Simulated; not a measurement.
The boundary is one mirror-built cell; no search for the lowest one was made.

| Quantity | Result |
|---|---|
| Junction | mirror twin boundary on (112) in Zr (P6_3/mmc), in-plane lattice of the filed cell |
| Cell area | 34.24 Å² |
| Transmission a spin | 1.064 |
| Channels of the lower lead | 2.306 |
| Channels of the upper lead | 2.306 |

The numbers are results of PBE (plane waves, PAW), not measurements.

Problem. Work out the resistance-area product that the junction adds between diffusive leads.

Solution. AR = A (h/2e²)[1/T − 1/(2N₁) − 1/(2N₂)] = 34.24 × 10⁻²⁰ m² × 12906 Ω × 0.506 = 2.2 × 10⁻¹⁵ Ω m².
